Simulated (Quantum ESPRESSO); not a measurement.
A series of runs on SiO2 (P3_121, 9 atoms in the cell)

```
SiO2
1.0
    4.93316     0.00000     0.00000
   -2.46658     4.27224     0.00000
    0.00000     0.00000     5.45140
Si O
3 6
Direct
  0.53109   0.53109   0.00000
  0.46891   0.00000   0.33333
  0.00000   0.46891   0.66667
  0.26922   0.41339   0.78489
  0.58661   0.85583   0.11822
  0.14417   0.73078   0.45156
  0.41339   0.26922   0.21511
  0.85583   0.58661   0.88178
  0.73078   0.14417   0.54844
```

Base run A: LDA (PZ), GBRV 1.5 ultrasoft (LDA) pseudopotentials (Quantum ESPRESSO), self-consistent single point.

Its settings: ecutwfc = 40 Ry; ecutrho = 200 Ry; occupations = fixed; potentials = {Si: si_lda_v1.uspp.F.UPF, O: o_lda_v1.2.uspp.F.UPF}; K_POINTS = automatic 6 6 5 1 1 1; nbnd = 26; conv_thr = 1e-09 Ry.

The starting cell comes from a database of computed structures (which also holds hypothetical and non-ambient phases and stackings), without a prior relaxation at this level. Its lattice was rescaled by a random factor within 2.5 % of one. In the base run, with a pressure of about -4 GPa the cell is away from its equilibrium volume at this level. The shifted mesh does not hold Γ, so a gap read on it misses any band edge there.

Run A gave: pressure (GPa) -3.65; largest force (eV/Å) 0.146; gap on the mesh (eV) 5.897.

Runs:
- B: pseudopotentials: {Si: si_lda_v1.uspp.F.UPF, O: o_lda_v1.2.uspp.F.UPF} → {Si: si_pbe_v1.uspp.F.UPF, O: o_pbe_v1.2.uspp.F.UPF} [PBE]
- C: pseudopotentials: {Si: si_lda_v1.uspp.F.UPF, O: o_lda_v1.2.uspp.F.UPF} → {Si: si_pbesol_v1.uspp.F.UPF, O: o_pbesol_v1.2.uspp.F.UPF} [PBEsol]
- D: pseudopotentials: {Si: si_lda_v1.uspp.F.UPF, O: o_lda_v1.2.uspp.F.UPF} → {Si: si_pbe_v1.uspp.F.UPF, O: o_pbe_v1.2.uspp.F.UPF}; input_dft: default → rpbe [RPBE]
- E: pseudopotentials: {Si: si_lda_v1.uspp.F.UPF, O: o_lda_v1.2.uspp.F.UPF} → {Si: si_pbe_v1.uspp.F.UPF, O: o_pbe_v1.2.uspp.F.UPF}; input_dft: default → revpbe [revPBE]
- F: pseudopotentials: {Si: si_lda_v1.uspp.F.UPF, O: o_lda_v1.2.uspp.F.UPF} → {Si: si_pbe_v1.uspp.F.UPF, O: o_pbe_v1.2.uspp.F.UPF}; input_dft: default → blyp [BLYP]
- G: pseudopotentials: {Si: si_lda_v1.uspp.F.UPF, O: o_lda_v1.2.uspp.F.UPF} → {Si: si_pbe_v1.uspp.F.UPF, O: o_pbe_v1.2.uspp.F.UPF}; input_dft: default → wc [Wu-Cohen GGA]
- H: pseudopotentials: {Si: si_lda_v1.uspp.F.UPF, O: o_lda_v1.2.uspp.F.UPF} → {Si: si_pbe_v1.uspp.F.UPF, O: o_pbe_v1.2.uspp.F.UPF}; input_dft: default → pw91 [PW91]
- I: pseudopotentials: {Si: si_lda_v1.uspp.F.UPF, O: o_lda_v1.2.uspp.F.UPF} → {Si: si_pbe_v1.uspp.F.UPF, O: o_pbe_v1.2.uspp.F.UPF}; input_dft: default → vdw-df2 [vdW-DF2]
- J: pseudopotentials: {Si: si_lda_v1.uspp.F.UPF, O: o_lda_v1.2.uspp.F.UPF} → {Si: si_pbe_v1.uspp.F.UPF, O: o_pbe_v1.2.uspp.F.UPF}; input_dft: default → vdw-df-cx [vdW-DF-cx]
- K: pseudopotentials: {Si: si_lda_v1.uspp.F.UPF, O: o_lda_v1.2.uspp.F.UPF} → {Si: si_pbe_v1.uspp.F.UPF, O: o_pbe_v1.2.uspp.F.UPF}; input_dft: default → rvv10 [rVV10]

### Question
What does run B change against A?

### Answer
The pressure goes from -3.65 to 3.56 GPa, the largest force goes from 0.146 to 0.180 eV/Å and the gap on the mesh goes from 5.897 to 6.140 eV.

### Question
What does run K change against A?

### Answer
The pressure goes from -3.65 to 4.17 GPa, the largest force goes from 0.146 to 0.352 eV/Å and the gap on the mesh goes from 5.897 to 5.804 eV.

```
run  pressure (GPa)  largest force (eV/Å)  gap on the mesh (eV)
---  --------------  --------------------  --------------------
A             -3.65                 0.146                 5.897
B              3.56                 0.180                 6.140
C              0.83                 0.087                 6.021
D              5.25                 0.191                 6.392
E              4.87                 0.184                 6.353
F              6.33                 0.252                 6.201
G              1.70                 0.130                 6.043
H              3.32                 0.160                 6.162
I              6.58                 0.392                 5.987
J              1.99                 0.228                 6.166
K              4.17                 0.352                 5.804
```
